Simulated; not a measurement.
## W: response to strain

The parent structure is W in the bcc (W type) structure (space group Im-3m, No. 229; relaxed with 0.1 eV smearing).

```yaml
crystal:
  lattice:
    - [-1.58442, 1.58442, 1.58442]
    - [1.58442, -1.58442, 1.58442]
    - [1.58442, 1.58442, -1.58442]
  atoms:
    - { symbol: W, position: [0.00000, 0.00000, 0.00000] }
```

Strains are applied to the cell and any free atomic positions relax.

Computed with Kohn–Sham DFT with the r2SCAN functional, run with PAW and 500 eV plane waves, scalar-relativistic without spin-orbit coupling.

Candidates:
(a) isotropic strain +2.00 %
(b) isotropic strain +2.50 %
(c) isotropic strain +3.00 %
(d) isotropic strain +1.00 %
(e) isotropic strain +1.50 %

Notes on the quantities. energy relative to the base: free energy F.

**Question.** Order them by energy relative to the base, highest first.

**Answer.** (c) isotropic strain +3.00 % (+117 meV/atom), (b) isotropic strain +2.50 % (+83 meV/atom), (a) isotropic strain +2.00 % (+54 meV/atom), (e) isotropic strain +1.50 % (+31 meV/atom), (d) isotropic strain +1.00 % (+14 meV/atom)

No phonon test of stability was made. All final runs are without spin polarisation.
